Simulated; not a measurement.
A calculation on MoS2 (P6₃/mmc, No. 194, 6 atoms in the cell; start mp-1018809; trigonal-prismatic layers stacked with Mo directly above Mo, as in 2H-NbS2, not with Mo above S as in natural 2H molybdenite) returned lattice constant a 3.185 Å, lattice parameter c 13.202 Å, equilibrium volume per atom 19.33 Å³/atom.

Question: Which level of theory produced these numbers?
A. r²SCAN-D4
B. r²SCAN+rVV10
C. r²SCAN
D. PBE-D3(BJ)

Answer: C, r²SCAN

The others give: r²SCAN-D4 3.177 Å, 12.582 Å, 18.33 Å³/atom; r²SCAN+rVV10 3.176 Å, 12.516 Å, 18.23 Å³/atom; PBE-D3(BJ) 3.156 Å, 12.125 Å, 17.43 Å³/atom.

Unless a cell is named, each level is at its own relaxed cell (PBE-D3(BJ) 17.43, r²SCAN 19.33, r²SCAN-D4 18.33, r²SCAN+rVV10 18.23 Å³/atom).

The crystal itself was run without spin with r²SCAN-D4, r²SCAN+rVV10, PBE-D3(BJ), r²SCAN; a magnetic state was not tried in these runs.

Caveats: the relaxation could not lower the start's symmetry, so the cell can be a saddle point above a distorted one (r²SCAN-D4, r²SCAN+rVV10, PBE-D3(BJ), r²SCAN). The program's density-functional and Hartree–Fock values are scalar-relativistic unless marked +SOC, with PAW data made under PBE.

A start named mp-… is a Materials Project structure, which need not be a measured phase.
